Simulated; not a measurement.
Consider B in a hypothetical α-gallium-type structure, not the icosahedral boron of ambient conditions (space group Cmce, No. 64; a = 2.9254 Å, b = 5.3063 Å, c = 3.2489 Å, relaxed at zero pressure).

All numbers come from PBEsol (PAW, no SOC).

One change was made to it. Results:

```csv
quantity,base,after
shortest interatomic distance,1.758 Å,1.744 Å
band gap,zero,zero
```

**Question.** What was done to the base?
(A) P = 0.7 GPa
(B) P = 0.3 GPa
(C) P = 3 GPa
(D) P = 7.5 GPa

**Answer.** D, P = 7.5 GPa. For comparison, the shortest interatomic distance in the other runs: P = 0.3 GPa gives 1.757 Å; P = 3 GPa gives 1.752 Å; P = 0.7 GPa gives 1.756 Å.

Relaxations can't break the symmetry they start with, and stability was not tested.
